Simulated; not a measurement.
# A computed series for PbTiO3: pressure series

Start from PbTiO$_{3}$ in the cubic perovskite structure (space group Pm-3m, No. 221).

```
PbTiO3
1.0
    3.91931     0.00000     0.00000
    0.00000     3.91931     0.00000
    0.00000     0.00000     3.91931
Pb Ti O
1 1 3
Direct
  0.00000   0.00000   0.00000
  0.50000   0.50000   0.50000
  0.00000   0.50000   0.50000
  0.50000   0.50000   0.00000
  0.50000   0.00000   0.50000
```

Cell and atoms are relaxed at each pressure.

Level of theory: PBEsol, no spin-orbit coupling.

```json
[
 {"P (GPa)": "-2.00", "V (Å³/atom)": "12.171"},
 {"P (GPa)": "-1.00", "V (Å³/atom)": "12.105"},
 {"P (GPa)": "0.89", "V (Å³/atom)": "11.985"},
 {"P (GPa)": "2.10", "V (Å³/atom)": "11.912"},
 {"P (GPa)": "4.50", "V (Å³/atom)": "11.773"},
 {"P (GPa)": "9.00", "V (Å³/atom)": "11.535"},
 {"P (GPa)": "15.00", "V (Å³/atom)": "11.252"},
 {"P (GPa)": "22.50", "V (Å³/atom)": "10.944"},
 {"P (GPa)": "30.00", "V (Å³/atom)": "10.673"}
]
```

A third-order Birch–Murnaghan fit to these points gives V₀ = 12.04 Å³/atom, B₀ = 191 GPa and B₀′ = 4.4. At pressure 30 GPa the volume is 88.6 % of V₀.

Between the base and pressure 22.5 GPa the gap moves from 1.57 eV to 1.38 eV, a mean slope of -8.4 meV/GPa.

With Pb present, leaving out spin-orbit coupling can change the band edges. Load acts through the strain it causes; cell and atoms are relaxed under it. Stability against distortions was not tested. No other phases were tried under pressure. All final runs are without spin polarisation. Many cubic perovskites are stable only at high temperature; tilts and polar distortions were not tested. This is not the structure that PbTiO3 has at room temperature and ambient pressure.
